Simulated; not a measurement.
**A computed series for MgS: pressure series**

The reference is MgS in the rock salt structure (space group Fm-3m, No. 225; a = 5.2031 Å).

Cell and atoms are relaxed at each pressure.

Method: r2SCAN, PAW, cutoff 500 eV, Γ-centred 11 × 11 × 11 k-mesh, spin-orbit coupling left out. This mesh misses the X point, where the conduction band of rock salt MgS has its minimum, so gaps read on it lie somewhat above the functional's true indirect gap.

```tsv
pressure (GPa)	band gap (eV)
-2	3.41
-1	?
0	3.46
0.7	3.48
1.5	3.50
3	3.54
5	3.58
7.5	3.63
10	3.67
```

**Question.** Fit E_g = E₀ + αP + βP² to the rows shown and predict the withheld row.

**Answer.** Least squares on the printed values gives E₀ = 3.46 eV, α = 26.3 meV/GPa, β = -0.55 meV/GPa² (largest residual 0.00 eV); this predicts 3.44 eV, and the run gives 3.44 eV, in agreement.

Load acts through the strain it causes; cell and atoms are relaxed under it. Stability against distortions was not tested. No other phases were tried under pressure.
